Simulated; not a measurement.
Cr_Li in ferroelectric LiNbO3: one set of geometries, relaxed with PBE, evaluated (PAW, plane waves to 420 eV, 500 eV under r2SCAN) with PBE, r2SCAN.

Cell and caveats: 120-site cell; 2×2×2 Γ-centred k-points; start: the Li site; charged states image-corrected; no Hubbard U; finite-size errors of tenths of an eV, as large as the depth of ε(+2/+1) below the conduction band; the PBE moments show that the electron added at charge +1 sits mostly off the Cr atom, so this isn't a clean Cr³⁺/Cr²⁺ level; flagged in the runs: a host whose relaxation on this sampling wasn't shown to rest, a strain field that reaches the edge of the cell.

```json
[
 {"quantity": "host gap (eV)", "PBE": "3.53", "r2SCAN": "[?]"},
 {"quantity": "ε(+2/+1) above the VBM (eV)", "PBE": "3.19", "r2SCAN": "[?]"},
 {"quantity": "largest moment on one atom at charge +2 (μB)", "PBE": "2.35", "r2SCAN": "[?]"},
 {"quantity": "largest moment on one atom at charge +1 (μB)", "PBE": "2.42", "r2SCAN": "[?]"}
]
```

**Question.** Given the lower rungs, what does r2SCAN give?

**Answer.** 
- host gap (eV), r2SCAN: 3.94
- ε(+2/+1) above the VBM (eV), r2SCAN: 3.60
- largest moment on one atom at charge +2 (μB), r2SCAN: 2.42
- largest moment on one atom at charge +1 (μB), r2SCAN: 2.48

The program is an electronic-structure code.
